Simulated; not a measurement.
Co on the 1x1 (110) surface of rutile TiO2 (cut with top plane O), one in a 2x1 cell, energies for each (38.9 Å²). Energies are against an atom of hcp Co, ferromagnetic, without zero-point or thermal terms; each row is named by its start.

Host crystal: rutile TiO2, with a band gap (PBE, scalar-relativistic without spin-orbit coupling).

The numbers are results of PBE (plane waves to 420 eV, PAW), not measurements.

Set-up: 49 atoms, 12.7 Å thick at the start under the adsorbate; mesh 4x3x1; 0.01 eV smearing; dipole correction on; 24 atoms held, the rest relaxed; each run with such symmetry as its start has; spin-polarised, no spin-orbit, no U, no dispersion correction.

A negative adsorption energy means that the adsorbate is more stable on the surface than in its reference. Starts that drift may end in the same place. Heights count from the host atoms within 0.3 Å of the top one. Moments of ungapped slabs depend on the mesh.

| starting site | E_ads (eV) | height (Å) | nearest host atom (Å) | bonded to | change of the vacuum step (eV) | lateral drift (Å) | moment (μB) |
|---|---|---|---|---|---|---|---|
| top O | (withheld) | 1.90 | O 1.87 | O | -1.24 | 0.0 | 2.6 |
| over Ti at depth 1.1 Å | (withheld) | 0.90 | O 1.79 | 2 O + Ti | -1.84 | 0.0 | 1.2 |
| over O at depth 1.2 Å | 2.78 | 0.59 | O 1.87 | 3 O + Ti | -2.11 | 1.0 | 2.8 |

**Question.** What belongs in the gaps?

**Answer.** 
- top O, E_ads (eV): 4.12
- over Ti at depth 1.1 Å, E_ads (eV): 2.72
